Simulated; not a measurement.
## Convergence study of the SCF threshold for Y (P-3m1, 2 atoms in the cell)

```yaml
crystal:
  lattice:
    - [1.81953, -3.15151, 0.00000]
    - [1.81953, 3.15151, 0.00000]
    - [0.00000, 0.00000, 5.71281]
  atoms:
    - { symbol: Y, position: [0.33333, 0.66667, 0.25875] }
    - { symbol: Y, position: [0.66667, 0.33333, 0.75000] }
```

Method of the run: PBE, PAW files (plane waves).

Base settings: basis.ecutwfc = 420 eV; kpoints.mp_grid.grid = 10 10 6; hamiltonian.xc = pbe; hamiltonian.pseudopotentials = {kind: paw} (the program's default PAW files); scf.occupations.method = gaussian; scf.occupations.width = 0.1 eV.

The mesh stays at the base's, so the ladder's end is converged at best in this setting alone.

Only quantities that move along the ladder and can be compared are tabulated.

The count of work is k-points × plane waves × bands × iterations; it is no time. 

The starting cell has typed, rounded lattice constants, without a prior relaxation at this level. Its lattice was rescaled by up to half a per cent. One atom was moved a little off its site on purpose. The program's pressure includes its estimate of the finite-basis (Pulay) stress.

Steps (scf.convergence.dr2_threshold): 0.1 eV; 0.01 eV; 0.001 eV; 0.0001 eV; 1e-05 eV; 1e-06 eV; 1e-07 eV; 1e-08 eV; 1e-10 eV; 1e-12 eV.

Task: What is the coarsest scf.convergence.dr2_threshold that holds the forces within 0.02 eV/Å of the last step, with all finer ones?

Result: 0.01 eV, at 0.40 of the last step's count of work; the step before is off by 0.10 eV/Å.

Task: What is the coarsest scf.convergence.dr2_threshold that holds the free energy within 5 meV/atom of the last step, with all finer ones?

Result: 0.01 eV, at 0.40 of the last step's count of work; the step before is off by 10 meV/atom.

Task: What is the coarsest scf.convergence.dr2_threshold that holds the pressure within 0.05 GPa of the last step, with all finer ones?

Result: 0.01 eV, at 0.40 of the last step's count of work; the step before is off by 0.15 GPa.

```csv
scf.convergence.dr2_threshold,free energy less the last step's (meV/atom),pressure (GPa),largest difference of a force vector from the last step's (eV/Å),count of work / last
0.1 eV,10.02,0.26,0.105,0.20
0.01 eV,0.00,0.11,0.002,0.40
0.001 eV,0.00,0.11,0.002,0.40
0.0001 eV,0.00,0.11,0.002,0.40
1e-05 eV,0.00,0.11,0.000,0.50
1e-06 eV,0.00,0.11,0.000,0.60
1e-07 eV,0.00,0.11,0.000,0.60
1e-08 eV,0.00,0.11,0.000,0.70
1e-10 eV,0.00,0.11,0.000,0.80
1e-12 eV,0.00,0.11,0.000,1.0
```

Keys are those of the program.
